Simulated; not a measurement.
Base system: SrTiO₃ in the cubic perovskite structure (space group Pm-3m, No. 221; a = 3.936 Å). Axes: x, y, z lie along the cube axes.

Method: plane-wave PAW DFT at the PBE level (unnamed code 420 eV), without spin-orbit coupling.

Base values:

| Quantity | Result |
|---|---|
| Band gap | 1.84 eV |

The change: tensile biaxial strain of 0.47 % in the plane normal to [111], as in epitaxy on a mismatched substrate; the out-of-plane cell vector and the atoms relax.

Q: Predict the new electron mass.

A: The electron mass is 0.69 mₑ out of plane, 0.54 mₑ in plane (at Γ).

Q: What happens to the band gap?

A: The band gap falls by 0.036 eV (1.84 eV → 1.81 eV).

Effective masses come from finite differences of ±0.01 Å⁻¹. Whether these cells are dynamically stable was not tested. All final runs are without spin polarisation. Many cubic perovskites are stable only at high temperature; tilts and polar distortions were not tested.
